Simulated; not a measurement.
Band offsets of HgSe less MgSe at a (001) junction, both in the zinc blende type (MgSe held in this type, which need not be the stable form) on the lattice of HgSe, plain interfaces, from a 6/6 superlattice relaxed at PBE. Every level ran on that geometry; hybrids on coarser meshes. HgSe is a semimetal without a gap, so only the valence offset is given, with no conduction offset or alignment type.

Values marked by level come from PBE (plane waves to 420 eV, PAW); HSE06 (plane waves to 420 eV, PAW); HSE06 with spin-orbit coupling (plane waves to 420 eV, PAW). Geometries and values that name no level are of the first. Values not marked SOC have no spin–orbit coupling. Its k-point mesh 7×7×1, Fermi–Dirac width 0.01 eV. HSE06 ran on meshes of its own (5×5×4, 5×5×3, 4×4×1, 4×4×3); its edges and gaps are taken over the mesh and over extra points off it, mostly where PBE has its edges.

| level | valence offset (eV) | conduction offset (eV) | alignment |
|---|---|---|---|
| HSE06 | +1.07 | – | – |
| HSE06+SOC | +1.12 | – | – |
